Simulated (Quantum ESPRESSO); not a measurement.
Quantum ESPRESSO run on KNbO3 (P4mm, 5 atoms in the cell): self-consistent single point.

Computed with PBE, GBRV 1.5 ultrasoft (PBE) pseudopotentials (plane waves; Quantum ESPRESSO 7.5).

```
CELL_PARAMETERS angstrom
      3.99600     0.00000     0.00000
      0.00000     3.99600     0.00000
      0.00000     0.00000     4.06300
ATOMIC_POSITIONS crystal
  Nb 0.50000 0.50000 0.50000
  O  0.50000 0.50000 0.04400
  K  0.00000 0.00000 0.01800
  O  0.50000 0.00000 0.54000
  O  0.00000 0.50000 0.54000
```

Reference input (self-consistent single point, DFT, PBE, plane waves, GBRV 1.5 ultrasoft (PBE) pseudopotentials): ecutwfc = 40 Ry; ecutrho = 320 Ry; occupations = smearing; smearing = fermi-dirac; degauss = 0.0073499 Ry; potentials = {Nb: nb_pbe_v1.uspp.F.UPF, O: o_pbe_v1.2.uspp.F.UPF, K: k_pbe_v1.4.uspp.F.UPF}; K_POINTS = automatic 8 8 8 0 0 0; conv_thr = 1e-11 Ry; mixing_beta = 0.4. This run's input differs from it in these lines:

```diff
@@ -21,3 +21,3 @@
 &ELECTRONS
-    conv_thr = 1.0e-11
+    conv_thr = 7.3e-03
     mixing_beta = 0.4
```

The program printed (abridged):

```
     Self-consistent Calculation

     iteration #  1     ecut=    40.00 Ry     beta= 0.40

     total energy              =    -271.57788345 Ry
     estimated scf accuracy    <       2.43849903 Ry

     iteration #  2     ecut=    40.00 Ry     beta= 0.40

     total energy              =    -272.21410775 Ry
     estimated scf accuracy    <       0.47497628 Ry

     iteration #  3     ecut=    40.00 Ry     beta= 0.40

     total energy              =    -272.30091705 Ry
     estimated scf accuracy    <       0.02727486 Ry

     iteration #  4     ecut=    40.00 Ry     beta= 0.40
     c_bands:  1 eigenvalues not converged
     c_bands:  1 eigenvalues not converged
     c_bands:  1 eigenvalues not converged
     End of self-consistent calculation

     the Fermi energy is     9.1538 ev

!    total energy              =    -272.30958273 Ry
     estimated scf accuracy    <       0.00367505 Ry
     smearing contrib. (-TS)   =      -0.00000236 Ry
     internal energy E=F+TS    =    -272.30958037 Ry

     convergence has been achieved in   4 iterations

     Forces acting on atoms (cartesian axes, Ry/au):

     atom    1 type  1   force =     0.00000000    0.00000000    0.01085779
     atom    2 type  2   force =     0.00000000    0.00000000   -0.00226949
     atom    3 type  3   force =     0.00000000    0.00000000   -0.00376558
     atom    4 type  2   force =     0.00000000    0.00000000   -0.00241136
     atom    5 type  2   force =     0.00000000    0.00000000   -0.00241136

     Total force =     0.012200     Total SCF correction =     0.037136
     SCF correction compared to forces is large: reduce conv_thr to get better values

          total   stress  (Ry/bohr**3)                   (kbar)     P=       73.87
   0.00039692   0.00000000   0.00000000           58.39        0.00        0.00
   0.00000000   0.00039692   0.00000000            0.00       58.39        0.00
   0.00000000   0.00000000   0.00071264            0.00        0.00      104.83

   JOB DONE.
```

The run met its very loose threshold after 4 iterations, with the density still far from self-consistent. Against the reference run the free energy rises by 3.7 meV/atom, the pressure goes from 2.82 to 7.39 GPa, the largest force goes from 0.192 to 0.279 eV/Å and the gap on the mesh goes from 1.591 to 1.603 eV. The full log also holds: “SCF correction compared to forces is large: reduce conv_thr to get better values”.

The starting cell comes from a database of published, mostly measured structures (it also holds non-ambient and calculated ones), without a prior relaxation at this level. The reference run's pressure of 2.82 GPa shows that the cell is somewhat away from its equilibrium volume at this level; the rise to 7.39 GPa comes from the unconverged density, not from the cell.
